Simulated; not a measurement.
For Hf (Im-3m, No. 229, 1 atom in the cell; start COD 1522789; high-temperature phase), PBE (PAW) gives:

```
Quantity                   Value
------------------  ------------
lattice constant a       3.545 Å
cohesive energy     6.23 eV/atom
```

Problem. What does r²SCAN (PAW) give for the same quantities?

Solution. 
- lattice constant a: 3.539 Å (shrinks by 0.2 %)
- cohesive energy: 6.15 eV/atom (drops by 0.08 eV/atom)

Changes are worked out from the printed values.

Unless a cell is named, each level is at its own relaxed cell (PBE 22.28, r²SCAN 22.17 Å³/atom).

Levels without +SOC leave out spin–orbit coupling, which shifts energies and cells of such heavy elements.

Caveats: the relaxation could not lower the start's symmetry, so the cell can be a saddle point above a distorted one (PBE, r²SCAN). The program's density-functional and Hartree–Fock values are scalar-relativistic unless marked +SOC, with PAW data made under PBE.
